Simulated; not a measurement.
Surface: beta-cristobalite SiO2(111) with single silanols, 2x2 cell, lowest Si atoms H-capped and held; cell 10.3 x 10.3 Å at 60°; in-plane lattice constant set by hand; about 7 Å thick over the host's atoms, 24 atoms held. Computed with PBE-D3(BJ) (plane waves to 420 eV, PAW). k mesh 1 x 1 x 1. The slab states were run without spin polarisation. No spin-orbit coupling. No Hubbard U. A thicker slab, a larger cell or a denser mesh can move such energies by a tenth of an eV or more. All energies are electronic energies at 0 K, without vibrations. Each state was relaxed from one prepared geometry.

End state of this step: the surface fragment of WCl6 exchanges a second ligand with a neighbouring O-H group. Atoms near the product:

```
atom     x (Å)   y (Å)   z (Å)
------  ------  ------  ------
O(18)   -1.646   0.527   7.513
O(48)    0.120  -1.219   8.997
H(49)   -1.871   0.114  11.092
O(54)   -5.231  -0.383   9.239
H(55)   -4.482   0.070   9.671
W(a0)    0.921  -2.408  10.237
Cl(a2)  -0.932  -3.809  10.135
Cl(a3)   2.633  -0.952  10.534
Cl(a4)  -0.332  -1.208  11.890
Cl(a5)  -2.745   1.053  10.782
Cl(a6)   1.721  -3.661  12.004
```

Q: What energy does it take to move HCl into the gas, one a cell, with the surface relaxed behind it, and what are its closest contacts before it leaves?

A: 0.42 eV. Its closest contacts to the rest of the cell: H(49)...Cl(a4) 2.18 Å, Cl(a5)...H(55) 2.28 Å, H(49)...H(55) 2.97 Å.

The cristobalite slab is an idealised model of a hydroxylated silica surface, not a relaxed bulk phase.
